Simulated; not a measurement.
**Report: rocksalt CaO (Fm-3m), hydrostatic pressure**

Cell and atoms are relaxed with PBEsol to each stress (compression positive); bands and masses by r2SCAN, rigid bands (plane waves, PAW, scalar-relativistic).

```yaml
crystal:
  lattice:
    - [0.00000, 2.38357, 2.38357]
    - [2.38357, 0.00000, 2.38357]
    - [2.38357, 2.38357, 0.00000]
  atoms:
    - { symbol: Ca, position: [0.00000, 0.00000, 0.00000] }
    - { symbol: O, position: [0.50000, 0.50000, 0.50000] }
```

```tsv
stress (GPa)	ln(V/V₀) (%)	gap (eV)	mean mₑ*
-6.60	6.59	4.206	0.59
-4.40	4.16	4.203	0.58
-2.20	1.98	4.202	0.57
0	0	4.195	0.57
2.20	-1.83	4.189	0.56
4.40	-3.53	4.181	0.55
8.80	-6.59	4.162	0.54
13.20	-9.32	4.141	0.53
```

 Masses are conductivity masses at 300 K in electron masses, harmonic means over x, y and z.

Problem. Estimate the bulk modulus from the two loads next to zero.

Solution. B ≈ −Δp/Δln V = 4.40 GPa/3.81 % = 115 GPa (PBEsol), a mean over this interval.

Problem. How fast does the gap move on either side of zero load?

Solution. Under tension, (4.206 − 4.195) eV over -6.60 GPa = -2 meV/GPa, or about 0.2 eV per unit ln V; under compression, (4.141 − 4.195) eV over 13.20 GPa = -4 meV/GPa, or about 0.6 eV per unit ln V. The gap thus moves faster under compression than under tension. Each band edge is resolved to about 0.002 eV, well below both of these changes in the gap.

Masses are those of dilute carriers in rigid bands with one relaxation time, without polarons. Third decimals of gaps are kept for the arithmetic. Spin-orbit coupling is left out; it splits the top of the valence band and so changes the gap and its response. Every relaxation keeps the rocksalt phase (space group Fm-3m under this load), so a transition, a distortion that breaks the symmetry or fracture can't show.
